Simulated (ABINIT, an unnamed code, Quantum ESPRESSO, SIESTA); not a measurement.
**Code comparison for InN (F-43m, 2 atoms in the cell)**

Self-consistent single point.

```
CELL_PARAMETERS angstrom
      0.00000     2.44413     2.44413
      2.44413     0.00000     2.44413
      2.44413     2.44413     0.00000
ATOMIC_POSITIONS crystal
  In 0.00000 0.00000 0.00000
  N  0.25000 0.25000 0.25000
```

Shared settings, as the unnamed code writes them: kpoints.mp_grid.grid = 15 15 15; scf.occupations.method = fermi_dirac; scf.occupations.width = 0.1 eV. Potentials and cutoffs stand in the table.

```json
[
 {"code": "ABINIT", "model": "LDA (PW92), PAW (JTH v2.0 LDA PAW)", "pressure (GPa)": "4.30", "cutoff": "26 Ha"},
 {"code": "Quantum ESPRESSO", "model": "LDA (PZ), GBRV 1.5 ultrasoft (LDA) pseudopotentials", "pressure (GPa)": "3.42", "cutoff": "40 Ry"},
 {"code": "SIESTA", "model": "LDA PW92, numerical atomic orbitals DZP, PseudoDojo LDA standard norm-conserving potentials (rewritten from UPF to PSML)", "pressure (GPa)": "7.14", "cutoff": "grid 300 Ry"},
 {"code": "unnamed code", "model": "LDA (PW92), default PAW files made with PBE", "pressure (GPa)": "4.53", "cutoff": "default"}
]
```

No clean gap comes from ABINIT, Quantum ESPRESSO, SIESTA and the unnamed code: levels at the Fermi energy touch, overlap or are partly filled at this smearing.

The spread over the programs that give each value: pressure within 3.72 GPa.

SIESTA uses small atom-centred bases, whose incompleteness enters pressures, forces and empty levels differently from a plane-wave cutoff. The unnamed code's pressure is given at a fixed set of plane waves, as the other plane-wave codes print theirs; with its correction for the finite basis it is 5.01 GPa (the shift of 0.48 GPa shows how far the cutoff is from converged). The same LDA comes in different parametrisations, which differ slightly. In the pressure, SIESTA (by 2.84) lies more than 1 GPa from the median of the plane-wave programs.

The starting cell comes from a database of computed structures (which also holds hypothetical and non-ambient phases and stackings), without a prior relaxation at this level. Its lattice was rescaled by a random factor within 2.5 % of one.

Left out of this page: GPAW and FLEUR (not drawn, or without a comparable value).

Keys are those of the unnamed code.
